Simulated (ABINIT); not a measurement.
Several settings converged on a (001) slab of Zr (cut from a parent of space group no. 194; 4 atoms in the cell)

```
CELL_PARAMETERS angstrom
      3.24615     0.00000     0.00000
     -1.62308     2.81125     0.00000
      0.00000     0.00000    21.76362
ATOMIC_POSITIONS crystal
  Zr 0.66667 0.33333 0.32164
  Zr 0.33333 0.66667 0.44054
  Zr 0.66667 0.33333 0.55945
  Zr 0.33333 0.66667 0.67836
```

Base method: PBE, PAW (JTH v2.0 PBE PAW) (plane waves; ABINIT 10.0.3).

Base settings: pseudos = [Zr.GGA_PBE-JTH.xml]; ecut = 20 Ha; pawecutdg = 40 Ha; pawxcdev = 0; occopt = 7; tsmear = 0.00367493 Ha; ngkpt = 5 5 1; nshiftk = 1; shiftk = 0 0 0; potentials = JTH v2.0 PBE PAW.

The count of work is k-points × plane waves × bands × iterations; it is no time. Core times come from one kind of shared machine, to one figure; runs under 30 s give none.

**The vacuum**

The mesh stays at the base's, so the ladder's end is converged at best in this setting alone.

Only quantities that move along the ladder and can be compared are tabulated.

| vacuum between outermost atoms (Å) | free energy less the last step's (meV/atom) | largest difference of a force vector from the last step's (eV/Å) | count of work / last | core time / last (rough) |
|---|---|---|---|---|
| 3.0 | -379.36 | 1.167 | 0.13 | 0.2 |
| 5.0 | -59.29 | 0.462 | 0.14 | 0.2 |
| 7.0 | -5.05 | 0.090 | 0.18 | 0.2 |
| 14.0 | 0.01 | 0.000 | 0.40 | 0.5 |
| 30.0 | 0.00 | 0.000 | 1.0 | 1 |

Smallest vacuum between outermost atoms (Å) that holds the free energy within 2 meV/atom of the last step, with all finer ones: 14.0, at 0.40 of the last step's count of work; the step before is off by 5.1 meV/atom.

Smallest vacuum between outermost atoms (Å) that holds the forces within 0.01 eV/Å of the last step, with all finer ones: 14.0, at 0.40 of the last step's count of work; the step before is off by 0.090 eV/Å.

**The k-point mesh**

Only quantities that move along the ladder and can be compared are tabulated.

| ngkpt | free energy less the last step's (meV/atom) | largest difference of a force vector from the last step's (eV/Å) | count of work / last | core time / last (rough) |
|---|---|---|---|---|
| 2 2 1 | -697.90 | 2.044 | 0.069 | 0.2 |
| 4 4 1 | 4.52 | 0.189 | 0.29 | 0.4 |
| 5 5 1 | -27.96 | 0.020 | 0.36 | 0.4 |
| 7 7 1 | 6.79 | 0.090 | 0.57 | 0.7 |
| 10 10 1 | 0.00 | 0.000 | 1.0 | 1 |

Coarsest ngkpt that holds the forces within 0.01 eV/Å: not settled: the last two steps still differ by 0.090 eV/Å, over half the tolerance, so the ladder does not show it.

Coarsest ngkpt that holds the free energy within 5 meV/atom: not settled: the last two steps still differ by 6.8 meV/atom, over half the tolerance, so the ladder does not show it.

**The plane-wave cutoff**

Moved along: pawecutdg.

The mesh stays at the base's, so the ladder's end is converged at best in this setting alone.

Only quantities that move along the ladder and can be compared are tabulated.

| ecut | free energy less the last step's (meV/atom) | largest difference of a force vector from the last step's (eV/Å) | count of work / last | core time / last (rough) |
|---|---|---|---|---|
| 10 Ha | 219.48 | 0.030 | 0.12 | 0.2 |
| 14 Ha | 39.50 | 0.004 | 0.21 | 0.3 |
| 20 Ha | 12.22 | 0.002 | 0.37 | 0.5 |
| 40 Ha | 0.00 | 0.000 | 1.0 | 1 |

Coarsest ecut that holds the free energy within 5 meV/atom: not settled: the last two steps still differ by 12 meV/atom, over half the tolerance, so the ladder does not show it.

Coarsest ecut that holds the forces within 0.01 eV/Å of the last step, with all finer ones: 14 Ha, at 0.21 of the last step's count of work and about 0.3 of the last step's time; the step before is off by 0.030 eV/Å.

On the base run: the starting cell has typed, rounded lattice constants, without a prior relaxation at this level. The slab is cut from that crystal, and its faces are unrelaxed. Its lattice was rescaled by up to half a per cent. Without a gap this mesh is coarse (it stands for a supercell whose shortest in-plane vector is 16 Å).
